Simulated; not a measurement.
## Converging the k-point mesh: HRh (Fm-3m, 2 atoms in the cell)

```yaml
crystal:
  lattice:
    - [0.00000, 2.02254, 2.02254]
    - [2.02254, 0.00000, 2.02254]
    - [2.02254, 2.02254, 0.00000]
  atoms:
    - { symbol: H, position: [0.50000, 0.50000, 0.50000] }
    - { symbol: Rh, position: [0.00000, 0.00000, 0.00000], spin: 1.0 }
```
(The spins are starting values, not results.)

Computed with LDA (PW92), default PAW files made with PBE (plane waves).

Base settings: basis.ecutwfc = 420 eV; kpoints.mp_grid.grid = 14 14 14; hamiltonian.xc = lda; hamiltonian.pseudopotentials = {kind: paw} (the program's default PAW files); magnetization.spin_polarized = true; scf.occupations.method = gaussian; scf.occupations.width = 0.1 eV.

The second cell is the first with its lattice scaled by 0.98.

Only quantities that move along the ladder and can be compared are tabulated.

The magnetic state is not the same in all runs (site moments differ, or a search went on to a lower state), so steps between rows are not convergence errors alone.

The count of work is k-points × plane waves × bands × iterations; it is no time. Core times come from one kind of shared machine, to one figure; runs under 30 s give none.

The starting cell comes from a database of computed structures (which also holds hypothetical and non-ambient phases and stackings), without a prior relaxation at this level. Its lattice was rescaled by up to half a per cent. The starting moments vanished: the run ended non-magnetic. The program warned that a starting moment was not kept. In the base run, with a pressure of about -14 GPa the cell is away from its equilibrium volume at this level. The program's pressure includes its estimate of the finite-basis (Pulay) stress.

```csv
kpoints.mp_grid.grid,free energy less the last step's (meV/atom),energy of the compressed cell less the first (meV/atom),pressure (GPa),net moment (μB/atom),count of work / last,core time / last (rough)
2 2 2,994.26,121.06,29.74,0.626,0.0012,–
3 3 3,158.97,4.96,-6.03,0.556,0.0013,–
4 4 4,-53.69,-23.86,-14.68,0.105,0.0029,–
5 5 5,73.15,-7.72,-9.80,0.520,0.0033,–
6 6 6,-37.79,-26.65,-15.50,0.000,0.0085,–
7 7 7,16.78,-20.84,-13.70,0.000,0.012,–
8 8 8,-2.69,-23.90,-14.68,0.000,0.013,–
9 9 9,-5.61,-23.47,-14.53,0.000,0.017,–
10 10 10,6.50,-22.45,-14.13,0.122,0.023,–
11 11 11,-4.08,-23.50,-14.54,0.000,0.023,–
12 12 12,0.58,-23.00,-14.37,0.000,0.044,–
13 13 13,0.65,-23.20,-14.45,0.000,0.055,–
14 14 14,-1.90,-23.33,-14.48,0.000,0.064,–
15 15 15,1.51,-22.99,-14.38,0.000,0.098,–
16 16 16,-0.69,-23.22,-14.45,0.000,0.065,–
18 18 18,0.49,-23.18,-14.44,0.000,0.095,–
20 20 20,0.42,-23.11,-14.42,0.000,0.15,–
22 22 22,-0.13,-23.15,-14.43,0.000,0.20,0.5
25 25 25,0.10,-23.14,-14.42,0.000,0.20,–
27 27 27,-0.07,-23.14,-14.43,0.000,0.27,–
30 30 30,0.03,-23.14,-14.42,0.000,0.49,0.9
34 34 34,-0.02,-23.13,-14.42,0.000,0.47,0.5
37 37 37,0.00,-23.13,-14.42,0.000,0.60,0.6
41 41 41,0.00,-23.14,-14.43,0.000,0.79,1.0
46 46 46,0.00,-23.14,-14.43,0.000,1.0,1
```

Coarsest kpoints.mp_grid.grid that holds the free energy within 1 meV/atom of the last step, with all finer ones: 16 16 16, at 0.065 of the last step's count of work; the step before is off by 1.5 meV/atom.

Coarsest kpoints.mp_grid.grid that holds the pressure within 0.5 GPa of the last step, with all finer ones: 8 8 8, at 0.013 of the last step's count of work; the step before is off by 0.73 GPa.

Coarsest kpoints.mp_grid.grid that holds the net moment within 0.01 μB/atom of the last step, with all finer ones: 11 11 11, at 0.023 of the last step's count of work; the step before is off by 0.12 μB/atom.

The energy difference between the two cells stays within 1 meV/atom of the last step's from 8 8 8 on, the total only from 16 16 16 on: much of the error is common to both cells and cancels.

Keys are those of the program.
